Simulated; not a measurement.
## By hand: formation energy of BaSi (Cmcm) from the elements

Subject: the formation energy of BaSi (Cmcm) from the elements. Reaction: Si (diamond) + Ba (bcc) → BaSi (Cmcm). A negative value means that the right-hand side lies lower. The value is per atom of the solid.

BaSi (Cmcm), 4 atoms in the cell; this is a cell from a database of computed structures that this text hasn't matched to a measured one. Conventional cell: a = 5.0424 Å, b = 12.1012 Å, c = 4.1396 Å, α = 90.00°, β = 90.00°, γ = 90.00°.

Setting: static, neutral cells (PAW) whose structures rest at the PBE level. The program runs with its default PAW set. A dispersion term (D3(BJ), or D4 for r2SCAN) was computed beside these levels and is taken off wherever the name lacks it. Spin-orbit coupling is left out.

Total energies of the cells in eV, at zero smearing width. They compare only within one column; the weights balance every element.

```csv
cell,atoms,weight,PBE
BaSi (Cmcm),4,+1,-13172.49484
Si (diamond),2,−1,-1271.61962
Ba (bcc),1,−2,-5949.53911
```

PBE: (-13172.49484) − (-1271.61962) − 2 × (-5949.53911) = -1.797 eV; dividing by 4 atoms gives -0.45 eV/atom.

What follows from the PBE value: A formula unit of BaSi has 2 atoms, so it forms with -0.4493 × 2 = -0.899 eV, or -86.7 kJ/mol at 96.485 kJ/mol per eV.
